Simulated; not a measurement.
## Hypothetical R-3 C: carrier doping

Start from C (space group R-3, No. 148; a hypothetical phase, not in the database extracts checked).

```yaml
crystal:
  lattice:
    - [3.15898, 1.82384, 1.28200]
    - [-3.15898, 1.82384, 1.28200]
    - [0.00000, -3.64768, 1.28200]
  atoms:
    - { symbol: C, position: [0.00006, 0.69129, 0.50024] }
    - { symbol: C, position: [0.99994, 0.30871, 0.49976] }
    - { symbol: C, position: [0.50024, 0.00006, 0.69129] }
    - { symbol: C, position: [0.49976, 0.99994, 0.30871] }
    - { symbol: C, position: [0.69129, 0.50024, 0.00006] }
    - { symbol: C, position: [0.30871, 0.49976, 0.99994] }
    - { symbol: C, position: [0.70011, 0.70011, 0.70011] }
    - { symbol: C, position: [0.29989, 0.29989, 0.29989] }
```

Carriers are added at fixed cell with a uniform background, and the atoms are relaxed anew at each doping, so the gaps include the shifts of the atoms; the Fermi–Dirac width is that of 300 K.

Method: DFT with PBEsol, PAW potentials and a 420 eV plane-wave cutoff, no spin-orbit coupling.

Notes on the quantities. Fermi level from band edge: Fermi level relative to the doped band's edge (positive inside the band; to 0.05 eV).

```json
[
 {"variant": "undoped", "gap between the host's bands": "3.33 eV", "gap character": "indirect, T → L", "Fermi level from band edge": "–"},
 {"variant": "electrons 2.0×10^21 cm⁻³", "gap between the host's bands": "3.30 eV", "gap character": "indirect, T → L", "Fermi level from band edge": "+0.35 eV"},
 {"variant": "electrons 3.0×10^21 cm⁻³", "gap between the host's bands": "3.28 eV", "gap character": "indirect, T → L", "Fermi level from band edge": "+0.45 eV"},
 {"variant": "electrons 1.0×10^22 cm⁻³", "gap between the host's bands": "?", "gap character": "indirect, T → L", "Fermi level from band edge": "+0.75 eV"},
 {"variant": "electrons 2.0×10^22 cm⁻³", "gap between the host's bands": "2.85 eV", "gap character": "indirect, T → L", "Fermi level from band edge": "+1.00 eV"},
 {"variant": "holes 2.0×10^21 cm⁻³", "gap between the host's bands": "?", "gap character": "indirect, T → L", "Fermi level from band edge": "+0.55 eV"},
 {"variant": "holes 3.0×10^21 cm⁻³", "gap between the host's bands": "3.25 eV", "gap character": "indirect, T → L", "Fermi level from band edge": "+0.70 eV"},
 {"variant": "holes 1.0×10^22 cm⁻³", "gap between the host's bands": "3.12 eV", "gap character": "indirect, T → L", "Fermi level from band edge": "+1.20 eV"},
 {"variant": "holes 2.0×10^22 cm⁻³", "gap between the host's bands": "2.21 eV", "gap character": "direct at T", "Fermi level from band edge": "+1.70 eV"}
]
```

Question: Complete the table.

Answer: 
- electrons 1.0×10^22 cm⁻³, gap between the host's bands: 3.15 eV
- holes 2.0×10^21 cm⁻³, gap between the host's bands: 3.27 eV

Carriers are added with a uniform compensating background; total energy and stress of such cells depend on the potential's zero and are not compared; many-body gap narrowing is missing at this level. Whether these cells are dynamically stable was not tested.
